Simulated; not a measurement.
Base system: ZnSnP$_{2}$ in the chalcopyrite structure (space group I-42d, No. 122; a = 5.650 Å, c = 11.325 Å).

One thing is altered: cell and atoms relaxed at a pressure of 18 GPa.

Levels (PAW): r2SCAN (500 eV, scalar-relativistic without spin-orbit coupling); HSE06 (420 eV, no spin-orbit coupling).

The geometry is relaxed with r2SCAN.

| Item | Result |
|---|---|
| r2SCAN lowest conduction level above the VBM at special points | M 1.19 eV; Γ 1.20 eV; S 1.54 eV |

Predict the lowest conduction level above the VBM at special points from HSE06.

The lowest conduction level above the VBM at special points changes from M 1.19 eV; Γ 1.20 eV; S 1.54 eV to M 1.56 eV; Γ 1.57 eV; S 1.98 eV.

Single points use the geometry relaxed with r2SCAN. Their cutoffs differ, which shifts pressures a little. HSE06 was sampled on its mesh, a few special points and the semilocal edge points, so its gap is an upper bound. The levels and masses belong to the bands next to the band gap. Load acts through the strain it causes; cell and atoms are relaxed under it. No phonon test of stability was made. No other phases were tried under pressure.
